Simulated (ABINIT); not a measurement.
# Refining one setting for Mg₂Sn (Fm-3m, 3 atoms in the cell)

```xyz
3
Lattice="0.0000 3.3129 3.3129 3.3129 0.0000 3.3129 3.3129 3.3129 0.0000" Properties=species:S:1:pos:R:3 pbc="T T T"
Mg     1.6564     1.6564     1.6564
Mg     4.9693     4.9693     4.9693
Sn     0.0000     0.0000     0.0000
```

Method of the run: PBE, norm-conserving pseudopotentials (PseudoDojo nc-sr-05 PBE standard) (plane waves; ABINIT).

The starting cell comes from a database of computed structures (which also holds hypothetical and non-ambient phases and stackings), without a prior relaxation at this level. Its lattice was rescaled by a random factor within 2.5 % of one. In the base run, with a pressure of about 4 GPa the cell is away from its equilibrium volume at this level.

Held fixed: pseudos = [Mg.upf, Sn.upf]; ecut = 84 Ry; occopt = 6; tsmear = 0.00367493 Ha; nshiftk = 1; shiftk = 0 0 0; potentials = PseudoDojo nc-sr-05 PBE standard; nband = 23; kptopt = 1; nstep = 80; tolvrs = 1e-11.

ΔF is the free energy per atom less that of the last row (14 14 14). The plane waves are those stored: for 1 1 1 and 2 2 2, time-reversal symmetry at every k-point lets ABINIT keep only about half of them, while the basis itself is no smaller.

```csv
ngkpt,ΔF (meV/atom),pressure (GPa),k-points,plane waves
1 1 1,4573.6,16.32,1,3188
2 2 2,711.4,7.53,3,3197
3 3 3,196.9,4.05,4,6393
4 4 4,62.2,4.31,8,6407
5 5 5,24.1,4.13,10,6399
6 6 6,9.2,4.18,16,6410
7 7 7,4.0,4.16,20,6400
8 8 8,1.70,4.16,29,6407
10 10 10,0.38,4.16,47,6406
11 11 11,0.15,4.17,56,6403
14 14 14,0.00,4.16,104,6402
```

Pressure within 0.1 GPa of the last row: from ngkpt = 5 5 5 on; the one before it is off by 0.15 GPa. The value it settles on is 4.16 GPa at this level of theory and with the other settings as held.

Energy within 10 meV/atom of the last row: from ngkpt = 6 6 6 on; the one before it is off by 24 meV/atom.
